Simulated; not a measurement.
# A computed series for MgTe: response to strain

The reference is MgTe in the wurtzite structure (space group P6_3mc, No. 186).

```
MgTe
1.0
    4.56143     0.00000     0.00000
   -2.28071     3.95031     0.00000
    0.00000     0.00000     7.41192
Mg Te
2 2
Direct
  0.33333   0.66667   0.99959
  0.66667   0.33333   0.49959
  0.33333   0.66667   0.37641
  0.66667   0.33333   0.87641
```

Cartesian axes are those of the cell as printed.

Strains are applied to the cell and any free atomic positions relax.

Computed with PBEsol (PAW, without spin-orbit coupling).

Notes on the quantities. energy relative to the base: free energy F.

```
case                            energy relative to the base  band gap  shortest interatomic distance
------------------------------  ---------------------------  --------  -----------------------------
base                                             0 meV/atom   2.39 eV                        2.787 Å
uniaxial strain ε_zz = −3.00 %                          ___   2.40 eV                        2.760 Å
uniaxial strain ε_zz = −2.40 %                +3.3 meV/atom   2.40 eV                        2.766 Å
uniaxial strain ε_zz = −1.80 %                          ___   2.40 eV                            ___
uniaxial strain ε_zz = −1.20 %                +0.8 meV/atom   2.39 eV                            ___
uniaxial strain ε_zz = −0.60 %                +0.2 meV/atom   2.39 eV                        2.782 Å
```

What belongs in the blanks?


- uniaxial strain ε_zz = −3.00 %, energy relative to the base: +5.2 meV/atom
- uniaxial strain ε_zz = −1.80 %, energy relative to the base: +1.9 meV/atom
- uniaxial strain ε_zz = −1.80 %, shortest interatomic distance: 2.772 Å
- uniaxial strain ε_zz = −1.20 %, shortest interatomic distance: 2.778 Å

With Te present, leaving out spin-orbit coupling can change the band edges. No phonon test of stability was made.
